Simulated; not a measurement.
```xyz
15
Lattice="3.6489 0.0000 0.0000 -1.8245 3.1601 0.0000 0.0000 0.0000 44.9000" Properties=species:S:1:pos:R:3 pbc="T T T"
S      1.8245     1.0534     9.2572
Zr     0.0000     0.0000    10.7150
S      0.0000     2.1067    12.1683
S      0.0000     0.0000    15.1375
Zr     0.0000     2.1067    16.5898
S      1.8245     1.0534    18.0422
S      0.0000     2.1067    20.9976
Zr     1.8245     1.0534    22.4499
S     -1.8245     3.1601    23.9023
S      1.8245     1.0534    26.8579
Zr     0.0000     0.0000    28.3103
S      0.0000     2.1067    29.7626
S      1.8245     3.1601    32.7316
Zr     0.0000     2.1067    34.1850
S      1.8245     1.0534    35.6428
```

The numbers are results of PBE+D3(BJ) (plane waves to 420 eV, PAW), not measurements. Scalar-relativistic, without spin–orbit coupling; PBE gaps are too small against experiment. Its k-point mesh 9×9×1, Fermi–Dirac width 0.01 eV. A dipole correction is on.

Name the layers and their stacking, and give its gap.

5 layers of ZrS2, started at parallel, shifted by (1/3,2/3) (ZrS2 octahedral (1T); facing atoms over hollows or bridges).
- step of the vacuum level across the stack (top less bottom): 0.00 eV
- PBE gap over the mesh and listed points off it: 0.77 eV, indirect (lowest direct gap 1.61 eV)
- valence and conduction edges under the vacuum level of the lower face: 6.34 and 5.57 eV
